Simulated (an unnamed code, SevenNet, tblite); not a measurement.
Equilibrium volume per atom of TeO2 (Pbca, No. 61): levels of theory against measurement

Reference value: 15.36 Å³/atom (measured, temperature not stated, not corrected to a static lattice, from a published cell, pressure not stated; literature value).

**Question.** Put these levels in order of the equilibrium volume per atom that they give for TeO2 (Pbca, No. 61), smallest first: GFN1-xTB (tblite), PBE (unnamed code), PBEsol (unnamed code), SevenNet-0.

**Answer.** GFN1-xTB (12.51 Å³/atom), PBEsol (15.17 Å³/atom), SevenNet-0 (16.29 Å³/atom), PBE (16.76 Å³/atom)

Differences against the reference: GFN1-xTB -18.6 %, SevenNet-0 +6.1 %, PBE +9.1 %, PBEsol -1.2 %.

The measured value isn't corrected to a static lattice, so vibrations enter the comparison. A static lattice is as a rule a little smaller than the measured one.  GFN1-xTB: the method was fitted mainly to molecules. GFN1-xTB: the run uses a supercell at the zone centre in place of a k mesh. The unnamed code's density-functional and Hartree–Fock values are scalar-relativistic unless marked +SOC, with PAW data made under PBE.

Machine-learned potentials (SevenNet-0) are trained on DFT data: a solid inside that data is no test of them.

Differences are worked out from the printed values.
